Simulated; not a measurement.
A structure of Ni-slab on GaN-ML (a run towards one local minimum of the spacing) (GaN-ML a predicted or substrate-bound sheet, here free; layers strained to one cell; started ferromagnetic) off equilibrium:

```xyz
36
Lattice="6.4141 0.0000 0.0000 -3.2070 5.5548 0.0000 0.0000 0.0000 27.1280" Properties=species:S:1:pos:R:3 pbc="T T T"
Ga     0.0000     1.8516     9.5000
Ga    -1.6035     4.6290     9.5000
Ga     3.2071     1.8516     9.5000
Ga     1.6035     4.6290     9.5000
N      1.6035     0.9258     9.5000
N      0.0000     3.7032     9.5000
N      4.8106     0.9258     9.5000
N      3.2071     3.7032     9.5000
Ni    -0.4582     5.0257    11.6000
Ni     0.9163     1.0580    11.6000
Ni     1.3744     3.4387    11.6000
Ni     5.0397     0.2645    11.6000
Ni     3.2071     1.8516    11.6000
Ni     3.6652     4.2322    11.6000
Ni    -0.9163     2.6451    11.6000
Ni     3.6652     0.5290    13.6092
Ni     1.8326     2.1161    13.6092
Ni     2.2908     4.4967    13.6092
Ni    -0.4581     1.3226    13.6092
Ni     4.1234     2.9096    13.6092
Ni    -1.8326     5.2903    13.6092
Ni     0.0000     3.7032    13.6092
Ni     0.9163     4.7612    15.6184
Ni     2.2907     0.7935    15.6184
Ni     2.7489     3.1742    15.6184
Ni     0.0000     0.0000    15.6184
Ni     4.5815     1.5871    15.6184
Ni    -1.3745     3.9677    15.6184
Ni     0.4581     2.3806    15.6184
Ni    -0.4582     5.0257    17.6275
Ni     0.9163     1.0580    17.6275
Ni     1.3744     3.4387    17.6275
Ni     5.0397     0.2645    17.6275
Ni     3.2071     1.8516    17.6275
Ni     3.6652     4.2322    17.6275
Ni    -0.9163     2.6451    17.6275
```
Starting moments (μB, in the order of the record's atoms Ga Ga Ga Ga N N N N Ni Ni Ni Ni Ni Ni Ni Ni Ni Ni Ni Ni Ni Ni Ni Ni Ni Ni Ni Ni Ni Ni Ni Ni Ni Ni Ni Ni): 0.0 0.0 0.0 0.0 0.0 0.0 0.0 0.0 0.7 0.7 0.7 0.7 0.7 0.7 0.7 0.7 0.7 0.7 0.7 0.7 0.7 0.7 0.7 0.7 0.7 0.7 0.7 0.7 0.7 0.7 0.7 0.7 0.7 0.7 0.7 0.7.

These are PBE+D3(BJ) (plane waves to 420 eV, PAW) values and carry that method's errors. No spin–orbit coupling. Its k-point mesh 6×6×1, Fermi–Dirac width 0.05 eV. A dipole correction is on.

Question: What forces act on the atoms (eV/Å, in the order given)?

Answer: 
| atom | Fx | Fy | Fz |
|---|---|---|---|
| Ga1 | -0.024 | -0.114 | -0.300 |
| Ga2 | -0.087 | 0.078 | -0.300 |
| Ga3 | 0.000 | 0.000 | -2.139 |
| Ga4 | 0.111 | 0.036 | -0.300 |
| N5 | -0.359 | 0.059 | -0.992 |
| N6 | 0.000 | 0.000 | -1.060 |
| N7 | 0.129 | -0.341 | -0.992 |
| N8 | 0.231 | 0.282 | -0.992 |
| Ni9 | 0.316 | -0.067 | 0.849 |
| Ni10 | 0.791 | -0.131 | -0.152 |
| Ni11 | -0.216 | -0.240 | 0.849 |
| Ni12 | -0.282 | 0.750 | -0.152 |
| Ni13 | 0.000 | 0.000 | 3.790 |
| Ni14 | -0.509 | -0.619 | -0.152 |
| Ni15 | -0.100 | 0.307 | 0.849 |
| Ni16 | -0.052 | -0.040 | 0.182 |
| Ni17 | -0.008 | 0.065 | 0.182 |
| Ni18 | -0.090 | 0.074 | -0.054 |
| Ni19 | 0.109 | 0.041 | -0.054 |
| Ni20 | 0.060 | -0.025 | 0.182 |
| Ni21 | -0.019 | -0.115 | -0.054 |
| Ni22 | 0.000 | 0.000 | 0.119 |
| Ni23 | -0.005 | 0.010 | 0.040 |
| Ni24 | 0.013 | 0.013 | -0.005 |
| Ni25 | 0.005 | -0.017 | -0.005 |
| Ni26 | 0.000 | 0.000 | -0.042 |
| Ni27 | -0.017 | 0.004 | -0.005 |
| Ni28 | -0.006 | -0.010 | 0.040 |
| Ni29 | 0.012 | -0.001 | 0.040 |
| Ni30 | -0.015 | 0.005 | 0.082 |
| Ni31 | -0.002 | 0.017 | 0.087 |
| Ni32 | 0.012 | 0.011 | 0.082 |
| Ni33 | -0.013 | -0.011 | 0.087 |
| Ni34 | 0.000 | 0.000 | 0.121 |
| Ni35 | 0.016 | -0.006 | 0.087 |
| Ni36 | 0.004 | -0.016 | 0.082 |
